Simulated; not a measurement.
**Short convergence ladders for a (001) slab of CsCaH3 (cut from a parent of space group no. 221; 10 atoms in the cell)**

```
CELL_PARAMETERS angstrom
      4.59808     0.00000     0.00000
      0.00000     4.59808     0.00000
      0.00000     0.00000    20.89709
ATOMIC_POSITIONS crystal
  Cs 0.00000 0.00000 0.44499
  Ca 0.50000 0.50000 0.33498
  H  0.50000 0.00000 0.33498
  H  0.00000 0.50000 0.33498
  H  0.50000 0.50000 0.44499
  Cs 0.00000 0.00000 0.66502
  Ca 0.50000 0.50000 0.55501
  H  0.50000 0.00000 0.55501
  H  0.00000 0.50000 0.55501
  H  0.50000 0.50000 0.66502
```

Base method: LDA (PW92), default PAW files made with PBE (plane waves).

Base settings: basis.ecutwfc = 420 eV; kpoints.mp_grid.grid = 5 5 1; hamiltonian.xc = lda; hamiltonian.pseudopotentials = {kind: paw} (the program's default PAW files); scf.occupations.method = fermi_dirac; scf.occupations.width = 0.05 eV.

The count of work is k-points × plane waves × bands × iterations; it is no time. Core times come from one kind of shared machine, to one figure; runs under 30 s give none.

**The vacuum with a dipole correction**

In this ladder: efield.axis = 3; efield.dipole_correction = true.

The mesh stays at the base's, so the ladder's end is converged at best in this setting alone.

Only quantities that move along the ladder and can be compared are tabulated.

| vacuum between outermost atoms (Å) | free energy less the last step's (meV/atom) | largest difference of a force vector from the last step's (eV/Å) | gap on the mesh (eV) | count of work / last |
|---|---|---|---|---|
| 6.0 | -1.35 | 0.023 | 2.725 | 0.48 |
| 8.0 | -0.09 | 0.002 | 2.873 | 0.55 |
| 10.0 | -0.01 | 0.000 | 2.925 | 0.63 |
| 14.0 | 0.00 | 0.000 | 2.930 | 0.78 |
| 20.0 | 0.00 | 0.000 | 2.930 | 1.0 |

Smallest vacuum between outermost atoms (Å) that holds the forces within 0.005 eV/Å of the last step, with all finer ones: 8.0; the step before is off by 0.023 eV/Å.

Smallest vacuum between outermost atoms (Å) that holds the free energy within 1 meV/atom of the last step, with all finer ones: 8.0; the step before is off by 1.3 meV/atom.

Smallest vacuum between outermost atoms (Å) that holds the gap on the mesh within 0.01 eV of the last step, with all finer ones: 10.0; the step before is off by 0.057 eV.

**The plane-wave cutoff**

The mesh stays at the base's, so the ladder's end is converged at best in this setting alone.

Only quantities that move along the ladder and can be compared are tabulated.

```tsv
basis.ecutwfc	free energy less the last step's (meV/atom)	largest difference of a force vector from the last step's (eV/Å)	gap on the mesh (eV)	count of work / last
210 eV	303.12	0.081	2.932	0.13
250 eV	81.62	0.027	2.909	0.16
295 eV	20.53	0.003	2.902	0.21
355 eV	4.20	0.000	2.900	0.27
420 eV	0.89	0.000	2.901	0.35
505 eV	0.12	0.000	2.901	0.47
630 eV	0.03	0.000	2.900	0.65
840 eV	0.00	0.000	2.900	1.0
```

Coarsest basis.ecutwfc that holds the forces within 0.02 eV/Å of the last step, with all finer ones: 295 eV, at 0.21 of the last step's count of work; the step before is off by 0.027 eV/Å.

Coarsest basis.ecutwfc that holds the free energy within 5 meV/atom of the last step, with all finer ones: 355 eV, at 0.27 of the last step's count of work; the step before is off by 21 meV/atom.

Coarsest basis.ecutwfc that holds the gap on the mesh within 0.01 eV of the last step, with all finer ones: 250 eV, at 0.16 of the last step's count of work; the step before is off by 0.031 eV.

**The depth of the relaxed slab**

On a (001) slab of CsCaH3 (cut from a parent of space group no. 221; 5 atoms in the cell), and deeper slabs.

In this ladder: relax = atoms; relax.f_tol = 0.02 eV/Å.

Surface energy = (E_slab − N e_bulk)/2A, with e_bulk from the bulk crystal on its finest mesh (120 k-points); errors per atom of slab and bulk, whose meshes differ, grow with N. So does any energy that the slab gains by relaxing along its normal, since the bulk's lattice was not relaxed at this level. The slab ends in CaH2 on one side and CsH on the other, so the value is the mean of two unlike faces.

The mesh stays at the base's, so the ladder's end is converged at best in this setting alone.

Only quantities that move along the ladder and can be compared are tabulated.

```tsv
atoms	surface energy (J/m²)	gap on the mesh (eV)	relaxation steps	core time / last (rough)
5	0.391	3.251	5	–
15	0.388	2.724	5	0.4
20	0.378	2.671	6	0.6
25	0.369	2.639	7	1
```

State of the surface energy at the end of the ladder: still falling steadily with depth, so the last step is no converged value.

State of the gap on the mesh at the end of the ladder: still drifting one way, by 0.086 eV over the last two steps, so the last step is no safe reference.

On the base run: the starting cell comes from a database of computed structures (which also holds hypothetical and non-ambient phases and stackings), without a prior relaxation at this level. The slab is cut from that crystal, and its faces are unrelaxed. Its lattice was rescaled by up to half a per cent. Another mesh or the band path of this cell gives a smaller gap, so this value is not converged in the mesh.

Keys are those of the program.
